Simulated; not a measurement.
An input for InN 2H (hh) (in a parent form that need not be the stable one):

Input:
```yaml
crystal:
  lattice:
    - [3.5708892, 0.0, 0.0]
    - [-1.7854446, 3.0924808, 0.0]
    - [0.0, 0.0, 5.8312377]
  atoms:
    - { symbol: In, position: [0.0, 0.0, 0.0] }
    - { symbol: N, position: [0.0, 0.0, 0.375] }
    - { symbol: In, position: [0.3333333, 0.6666667, 0.5] }
    - { symbol: N, position: [0.3333333, 0.6666667, 0.875] }
basis:
  ecutwfc: 420
  ecutrho_ratio: 4
  xc_grid: 2
kpoints:
  mp_grid: { grid: [12, 12, 6] }
hamiltonian:
  xc: pbe
  dispersion: none
  pseudopotentials: { kind: paw }
scf:
  n_extra_bands: 8
  occupations: { method: fermi_dirac, width: 0.01 }
output:
  forces: true
  stress: true
  eigenstates:
    kpoints:
      - [0, 0, 0]
      - [0.5, 0, 0]
      - [0.5, 0, 0.5]
    e_range: [-4.0, 6.0]
    localisation: true
relax:
  f_tol: 0.01
  max_steps: 60
  cell: { stress_tol: 0.03 }
```

These are PBE (plane waves to 420 eV, PAW) values and carry that method's errors. No spin–orbit coupling. Its k-point mesh 12×12×6, Fermi–Dirac width 0.01 eV.

What does the end of the output print (band table and long remarks left out, numbers rounded to eight decimals)?


```
SCF converged after 5 iterations
Free energy (F): -11963.242826 eV
Harris-Foulkes:  -11963.242826 eV  (|F-HF|=1.82e-12)
Internal energy: -11963.242780 eV  (E = F + TS)
E sigma→0 (E₀):  -11963.242803 eV
Entropy (-TS):   -0.000045 eV (-0.011 meV/atom)
Fermi energy:    8.982615 eV
--- Per-component energies (eV) ---
  E_band       = -21.328092
  E_kinetic    = 744.398344
  E_local      = -2580.772411  (includes V_loc(G=0)·N_el)
  E_nonlocal   = 829.745406
  E_hartree    = 993.340852
  E_xc         = -547.968316
  E_vxc        = -348.099594  (∫ρ·V_xc dr)
  E_paw        = -8569.788764  (= ΣΔE_a)
  E_vpaw       = -653.281781  (= ΣTr[D̂ρ^β])
  E_aug_tail   = 0.000233  (compensation charges beyond the density's cutoff)
  E_ewald      = -2832.198125
  E_smearing   = -0.000045  (= −TS)
  E_closure    = 0.000000  (closes the sum)
  Σ components = -11963.242826   (vs F -11963.242826, Δ=0.00e0)
--- Forces (eV/Å), atoms counted from 1 ---
  atom   1  In    0.00000000    0.00000000    -0.00002783
  atom   2  N     0.00000000    0.00000000     0.00002843
  atom   3  In     0.00000000     0.00000000    -0.00002783
  atom   4  N      0.00000000     0.00000000     0.00002843
  max |Σ_I F_I| component: 1.20e-6 eV/Å
--- Stress (GPa, compression-positive) ---
        0.000414       0.000000      0.000000
        0.000000       0.000414      0.000000
       0.000000      0.000000      -0.002831
  P = ⅓ Tr σ = -0.0007 GPa (-0.007 kbar)
--- Relaxed structure (5 steps of the walk, 5 accepted, 2 SCFs on fresh bases) ---
  F+E_penalty+E_count = -11963.24282586 eV   max|allowed force component| = 2.813e-5 eV/Å   (the final SCF, on the basis selected at the relaxed cell)
  cell:  # Å, volume = 64.2600 Å³
    - [3.58047772, 0.0, 0.0]
    - [-1.79023886, 3.10078466, 0.0]
    - [0.0, 0.0, 5.78799706]
  atoms:
    - { symbol: In, position: [0.0, 0.0, -0.00186874] }
    - { symbol: N, position: [0.0, 0.0, 0.37686874] }
    - { symbol: In, position: [0.33333333, 0.66666667, 0.49813126] }
    - { symbol: N, position: [0.33333333, 0.66666667, 0.87686874] }
```

Cost: roughly 80 core-seconds.
